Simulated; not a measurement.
Consider NiMoP (space group P-62m, No. 189; a = 5.794 Å, c = 3.708 Å; non-magnetic). Axes: x lies along a and z along c of the hexagonal cell.

Computed with PBEsol, PAW, 420 eV (no spin-orbit coupling).

Strains are applied to the cell and any free atomic positions relax; under biaxial strain the out-of-plane vector relaxes too.

One change was made to it. Results:

| quantity | base | after |
|---|---|---|
| shortest interatomic distance | 2.211 Å | 2.215 Å |
| pressure (mean of the normal stresses, compression positive) | 0.0 GPa | -8.6 GPa |

Task: Which of these changes matches the shifts?
A. uniaxial strain ε_yy = +3.63 %
B. biaxial strain +0.30 %, plane normal [001], relaxed out of plane
C. biaxial strain +1.29 %, plane normal [001], relaxed out of plane
D. isotropic strain −3.34 %

Result: A, uniaxial strain ε_yy = +3.63 %. For comparison, the pressure in the other runs: isotropic strain −3.34 % gives 34.3 GPa; biaxial strain +1.29 %, plane normal [001], relaxed out of plane gives -2.9 GPa; biaxial strain +0.30 %, plane normal [001], relaxed out of plane gives -0.7 GPa.

Without a gap, meshes like the base's 9×9×13 leave anisotropic stresses uncertain by several tenths of a GPa, and small strain energies with them. Stability against distortions was not tested. Seeded moments were not kept for the base. All final runs are without spin polarisation. An odd electron count without spin: NiMoP.
